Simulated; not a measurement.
wurtzite ZnS, (0001) cell, strained to CdS +2.0% (ZnS held in this type, which need not be the stable form; held in plane at the lattice of CdS strained by +2 %): strain +11.32 and +11.32 % in plane, -5.84 % along the normal after relaxing.

```xyz
4
Lattice="4.2802 0.0000 0.0000 -2.1401 3.7068 0.0000 0.0000 0.0000 5.9357" Properties=species:S:1:pos:R:3 pbc="T T T"
Zn     0.0000     2.4712    -0.0598
S      0.0000     2.4712     2.2917
Zn     2.1401     1.2356     2.9080
S      2.1401     1.2356     5.2595
```

Values marked by level come from PBE (plane waves to 420 eV, PAW); r2SCAN (plane waves to 500 eV, PAW); PBE with spin-orbit coupling (plane waves to 420 eV, PAW); HSE06 (plane waves to 420 eV, PAW); HSE06 with spin-orbit coupling (plane waves to 420 eV, PAW). Geometries and values that name no level are of the first. Values not marked SOC have no spin–orbit coupling; PBE gaps are too small against experiment. Its k-point mesh 9×9×6, Fermi–Dirac width 0.01 eV. HSE06 ran on meshes of its own (6×6×4, 6×6×3); its edges and gaps are taken over the mesh and over extra points off it, mostly where PBE has its edges.

All levels ran on one geometry.

```json
[
 {"level": "PBE", "mesh": "9×9×6", "gap (eV)": "1.31", "valence edge over the mean potential (eV)": "0.97", "conduction edge (eV)": "2.28"},
 {"level": "r2SCAN", "mesh": "9×9×6", "gap (eV)": "1.81", "valence edge over the mean potential (eV)": "0.71", "conduction edge (eV)": "2.51"},
 {"level": "HSE06", "mesh": "6×6×4", "gap (eV)": "(withheld)", "valence edge over the mean potential (eV)": "(withheld)", "conduction edge (eV)": "(withheld)"},
 {"level": "PBE+SOC", "mesh": "9×9×6", "gap (eV)": "1.30", "valence edge over the mean potential (eV)": "0.98", "conduction edge (eV)": "2.28"},
 {"level": "HSE06+SOC", "mesh": "6×6×3", "gap (eV)": "(withheld)", "valence edge over the mean potential (eV)": "(withheld)", "conduction edge (eV)": "(withheld)"}
]
```

### Question
Fill in the missing entries.

### Answer

- HSE06, gap (eV): 2.40
- HSE06, valence edge over the mean potential (eV): 0.31
- HSE06, conduction edge (eV): 2.71
- HSE06+SOC, gap (eV): 2.39
- HSE06+SOC, valence edge over the mean potential (eV): 0.32
- HSE06+SOC, conduction edge (eV): 2.71
